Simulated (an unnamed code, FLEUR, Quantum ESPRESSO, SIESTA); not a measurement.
## SnTe (Fm-3m, 2 atoms in the cell) computed with different codes at matched settings

Self-consistent single point.

```yaml
crystal:
  lattice:
    - [0.00000, 3.12401, 3.12401]
    - [3.12401, 0.00000, 3.12401]
    - [3.12401, 3.12401, 0.00000]
  atoms:
    - { symbol: Sn, position: [0.00000, 0.00000, 0.00000] }
    - { symbol: Te, position: [0.50000, 0.50000, 0.50000] }
```

Shared settings, as the unnamed code writes them: kpoints.mp_grid.grid = 6 6 6; magnetization.spin_orbit = true; scf.occupations.method = gaussian; scf.occupations.width = 0.01 Ry. Potentials and cutoffs stand in the table.

| code | model | pressure (GPa) | gap on the mesh (eV) | cutoff |
|---|---|---|---|---|
| SIESTA | GGA PBE with spin-orbit coupling, numerical atomic orbitals DZP, PseudoDojo PBE fully relativistic norm-conserving potentials (rewritten from UPF to PSML) | – | 0.291 | grid 400 Ry |
| Quantum ESPRESSO | PBE, spin-orbit coupling, PseudoDojo fully relativistic norm-conserving (PBE) pseudopotentials | 3.61 | 0.344 | 80 Ry |
| unnamed code | PBE with spin-orbit coupling, default PAW files | 3.64 | – | 30.9 Ry |
| FLEUR | PBE, all-electron FLAPW (FLEUR), scalar-relativistic valence with spin-orbit coupling in second variation | – | 0.326 | Kmax 3.8 1/bohr |

A dash marks a value that a program does not give, or that is left out as unsure.

No gap is tabulated for the unnamed code: it is not read from that output, or partly filled or unconverged empty levels leave it unsure.

Gaps are read on the mesh.

The spread over the programs that give a gap on the mesh: within 0.053 eV.

SIESTA uses small atom-centred bases, whose incompleteness enters pressures, forces and empty levels differently from a plane-wave cutoff. FLEUR treats all electrons, but the usual bases taken here (sphere radii, linearisation, local orbitals, empty states) were not tested for convergence, so the values are no reference for the others.

The starting cell comes from a database of computed structures (which also holds hypothetical and non-ambient phases and stackings), without a prior relaxation at this level. Its lattice was rescaled by a random factor within 2.5 % of one.

Left out of this page: Elk (with a known weakness of the program).

Keys are those of the unnamed code.
